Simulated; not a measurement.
beta Si3N4 (1 0 0) on cubic SrTiO3 (1 1 0) (film strained to the substrate, faces as cut)

A periodic stack without vacuum, beta Si3N4 (1 0 0) on cubic SrTiO3 (1 1 0) (film strained to the substrate, faces as cut): substrate slab Sr8Ti8O28, film Si20N28, surface cells [[0, -1], [2, 0]] and [[0, -2], [1, 0]], film strained by -4.9 and +2.7 %, faces O/O and Si/Si as cut (like faces can put a slab off its formula).

The start was prepared with a machine-learned potential, and the result is one local minimum, with the in-plane cell held and forces under 0.04 eV/Å; the film can end far from its bulk form.

The numbers are results of PBE (plane waves to 420 eV, PAW), not measurements. No spin–orbit coupling; the runs are not spin-polarised; PBE gaps are too small against experiment. Its k-point mesh 4×3×1, Fermi–Dirac width 0.05 eV.

- interface area: 43.8 Å²
- period: 24.84 Å
- gaps between the outermost planes at the two interfaces: 0.04 and 0.04 Å
- Si–Sr contacts across the interfaces within 1.22 times the sum of covalent radii: 4, mean 3.59 Å
- O–Si contacts across the interfaces within 1.22 times the sum of covalent radii: 4, mean 1.61 Å
- N–O contacts across the interfaces within 1.22 times the sum of covalent radii: 2, mean 1.30 Å

```yaml
crystal:
  lattice:
    - [5.56715, 0.00005, 0.09440]
    - [0.00102, 7.87341, -0.05423]
    - [0.88733, 2.12502, 24.84438]
  atoms:
    - { symbol: Sr, position: [0.75679, 0.89093, 0.06944] }
    - { symbol: Sr, position: [0.75212, 0.37771, 0.09149] }
    - { symbol: Ti, position: [0.25855, 0.12720, 0.09296] }
    - { symbol: Ti, position: [0.21655, 0.62869, 0.09679] }
    - { symbol: O, position: [0.52664, 0.15923, 0.03043] }
    - { symbol: O, position: [0.55002, 0.79494, 0.97183] }
    - { symbol: O, position: [0.03014, 0.16789, 0.03197] }
    - { symbol: O, position: [0.97230, 0.63295, 0.05530] }
    - { symbol: O, position: [0.26023, 0.88989, 0.08937] }
    - { symbol: O, position: [0.29510, 0.39322, 0.09507] }
    - { symbol: Sr, position: [0.22656, 0.86110, 0.20474] }
    - { symbol: Sr, position: [0.22771, 0.35586, 0.20525] }
    - { symbol: Ti, position: [0.72485, 0.10301, 0.20186] }
    - { symbol: Ti, position: [0.71265, 0.61235, 0.19924] }
    - { symbol: O, position: [0.00552, 0.13095, 0.14407] }
    - { symbol: O, position: [0.05024, 0.61633, 0.16155] }
    - { symbol: O, position: [0.50796, 0.11057, 0.14453] }
    - { symbol: O, position: [0.56257, 0.64622, 0.13497] }
    - { symbol: O, position: [0.76196, 0.86336, 0.20508] }
    - { symbol: O, position: [0.72592, 0.36028, 0.20023] }
    - { symbol: Sr, position: [0.70123, 0.83601, 0.31180] }
    - { symbol: Sr, position: [0.70181, 0.33120, 0.31266] }
    - { symbol: Ti, position: [0.19856, 0.09014, 0.31516] }
    - { symbol: Ti, position: [0.18480, 0.57909, 0.31822] }
    - { symbol: O, position: [0.48027, 0.08744, 0.25837] }
    - { symbol: O, position: [0.44821, 0.60819, 0.24782] }
    - { symbol: O, position: [0.98007, 0.10404, 0.25902] }
    - { symbol: O, position: [0.94249, 0.58624, 0.26968] }
    - { symbol: O, position: [0.19878, 0.83267, 0.31782] }
    - { symbol: O, position: [0.23672, 0.33006, 0.31109] }
    - { symbol: Sr, position: [0.17447, 0.81710, 0.42408] }
    - { symbol: Sr, position: [0.16767, 0.30225, 0.45053] }
    - { symbol: Ti, position: [0.68156, 0.06572, 0.42440] }
    - { symbol: Ti, position: [0.64023, 0.56464, 0.42082] }
    - { symbol: O, position: [0.95533, 0.08518, 0.37286] }
    - { symbol: O, position: [0.00465, 0.54394, 0.38239] }
    - { symbol: O, position: [0.45340, 0.06491, 0.37339] }
    - { symbol: O, position: [0.50418, 0.57426, 0.35611] }
    - { symbol: O, position: [0.71893, 0.80033, 0.42075] }
    - { symbol: O, position: [0.68113, 0.30194, 0.43003] }
    - { symbol: O, position: [0.42218, 0.01869, 0.48576] }
    - { symbol: O, position: [0.37630, 0.56371, 0.46239] }
    - { symbol: O, position: [0.93152, 0.02546, 0.48697] }
    - { symbol: O, position: [0.91130, 0.38929, 0.54574] }
    - { symbol: Si, position: [0.16778, 0.61871, 0.59795] }
    - { symbol: Si, position: [0.62923, 0.60731, 0.59667] }
    - { symbol: Si, position: [0.42887, 0.94011, 0.54742] }
    - { symbol: Si, position: [0.90403, 0.94338, 0.54819] }
    - { symbol: Si, position: [0.11906, 0.43442, 0.70796] }
    - { symbol: Si, position: [0.61886, 0.43960, 0.71074] }
    - { symbol: Si, position: [0.39409, 0.15069, 0.65266] }
    - { symbol: Si, position: [0.87213, 0.14673, 0.65504] }
    - { symbol: Si, position: [0.34430, 0.75091, 0.80954] }
    - { symbol: Si, position: [0.84436, 0.74469, 0.80718] }
    - { symbol: Si, position: [0.12168, 0.81733, 0.69914] }
    - { symbol: Si, position: [0.61950, 0.81618, 0.69831] }
    - { symbol: N, position: [0.12421, 0.62629, 0.66838] }
    - { symbol: N, position: [0.63346, 0.62508, 0.66781] }
    - { symbol: N, position: [0.52682, 0.11094, 0.58744] }
    - { symbol: N, position: [0.78097, 0.11631, 0.58780] }
    - { symbol: N, position: [0.15979, 0.84397, 0.57103] }
    - { symbol: N, position: [0.66582, 0.80638, 0.56132] }
    - { symbol: N, position: [0.35549, 0.41950, 0.74928] }
    - { symbol: N, position: [0.86342, 0.42127, 0.74992] }
    - { symbol: N, position: [0.12857, 0.25569, 0.66559] }
    - { symbol: N, position: [0.62839, 0.25816, 0.67570] }
    - { symbol: N, position: [0.37354, 0.94043, 0.68216] }
    - { symbol: N, position: [0.87501, 0.93868, 0.68301] }
    - { symbol: N, position: [0.39593, 0.50187, 0.57961] }
    - { symbol: N, position: [0.90673, 0.51475, 0.57663] }
    - { symbol: N, position: [0.10731, 0.76546, 0.76840] }
    - { symbol: N, position: [0.60034, 0.76409, 0.76779] }
    - { symbol: Si, position: [0.06898, 0.03415, 0.86521] }
    - { symbol: Si, position: [0.59072, 0.03800, 0.86271] }
    - { symbol: Si, position: [0.34153, 0.36727, 0.81846] }
    - { symbol: Si, position: [0.84406, 0.36815, 0.81925] }
    - { symbol: Si, position: [0.29669, 0.56609, 0.91927] }
    - { symbol: Si, position: [0.83545, 0.57608, 0.92148] }
    - { symbol: Si, position: [0.03527, 0.24466, 0.97006] }
    - { symbol: Si, position: [0.55383, 0.24093, 0.96926] }
    - { symbol: N, position: [0.93617, 0.07504, 0.93029] }
    - { symbol: N, position: [0.68057, 0.06921, 0.92995] }
    - { symbol: N, position: [0.33976, 0.55888, 0.84898] }
    - { symbol: N, position: [0.83025, 0.55866, 0.85024] }
    - { symbol: N, position: [0.08981, 0.24393, 0.83535] }
    - { symbol: N, position: [0.58844, 0.24583, 0.83444] }
    - { symbol: N, position: [0.06882, 0.68145, 0.93839] }
    - { symbol: N, position: [0.55870, 0.66993, 0.94109] }
    - { symbol: N, position: [0.30193, 0.34032, 0.94508] }
    - { symbol: N, position: [0.79444, 0.37871, 0.95851] }
    - { symbol: N, position: [0.33433, 0.92894, 0.85219] }
    - { symbol: N, position: [0.83463, 0.92585, 0.84244] }
```
